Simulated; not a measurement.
Base system: BaF$_{2}$ in the fluorite structure (space group Fm-3m, No. 225; a = 6.246 Å). Axes: x, y, z lie along the cube axes.

The values are results of PBE/PAW, spin-orbit coupling left out, not measurements.

For the base:

| Property | Result |
|---|---|
| Smallest direct gap | 6.81 eV |
| Band gap | 6.73 eV |

It is then changed as follows: a free-standing slab of 5 layers (15 atoms, 3 a layer) is cut normal to [111], with 15 Å of vacuum and the in-plane cell held at bulk.

**Question.** Estimate the effect on the smallest direct gap and band gap.

**Answer.** The smallest direct gap falls by 0.599 eV (6.81 eV → 6.22 eV); the band gap shrinks by 0.543 eV to 6.18 eV.

Gaps are Kohn–Sham eigenvalue differences; semilocal functionals usually give less than the measured gap. Whether these cells are dynamically stable was not tested.
